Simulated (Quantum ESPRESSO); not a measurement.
Band structure of the (001) slab of Se (cut from a parent of space group no. 152; 9 atoms in the cell).

```yaml
crystal:
  lattice:
    - [4.50482, 0.00000, 0.00000]
    - [-2.25241, 3.90129, 0.00000]
    - [0.00000, 0.00000, 29.27680]
  atoms:
    - { symbol: Se, position: [0.21789, 0.00000, 0.27325] }
    - { symbol: Se, position: [0.00000, 0.21789, 0.32994] }
    - { symbol: Se, position: [0.78211, 0.78211, 0.38663] }
    - { symbol: Se, position: [0.21789, 0.00000, 0.44331] }
    - { symbol: Se, position: [0.00000, 0.21789, 0.50000] }
    - { symbol: Se, position: [0.78211, 0.78211, 0.55669] }
    - { symbol: Se, position: [0.21789, 0.00000, 0.61337] }
    - { symbol: Se, position: [0.00000, 0.21789, 0.67006] }
    - { symbol: Se, position: [0.78211, 0.78211, 0.72675] }
```

Computed with PBE, PSlibrary PAW (PBE) pseudopotentials (plane waves; Quantum ESPRESSO).

Settings: ecutwfc = 30 Ry; ecutrho = 180 Ry; occupations = smearing; smearing = marzari-vanderbilt; degauss = 0.0036749 Ry; mixing_mode = local-TF; potentials = {Se: Se.pbe-n-kjpaw_psl.1.0.0.UPF}; K_POINTS = automatic 7 7 1 0 0 0; nbnd = 39; conv_thr = 1e-08 Ry; mixing_beta = 0.4.

The starting cell comes from a database of computed structures (which also holds hypothetical and non-ambient phases and stackings), without a prior relaxation at this level. The slab is cut from that crystal, and its faces are unrelaxed. Spin polarisation is off, though cut faces can carry moments; the slab shows no gap.

Levels in eV from the Fermi level, bands 24 to 31:
| point | 24 | 25 | 26 | 27 | 28 | 29 | 30 | 31 |
|---|---|---|---|---|---|---|---|---|
| Γ | -0.92 | -0.71 | -0.66 | -0.22 | -0.19 | 1.26 | 1.27 | 1.31 |
| M | -0.91 | -0.62 | -0.60 | 0.09 | 0.39 | 1.70 | 1.91 | 2.02 |
| K | -0.97 | -0.58 | -0.45 | 0.01 | 0.12 | 1.51 | 2.22 | 2.65 |

Bands cross the Fermi level along this path, so the cell is metallic at this level.
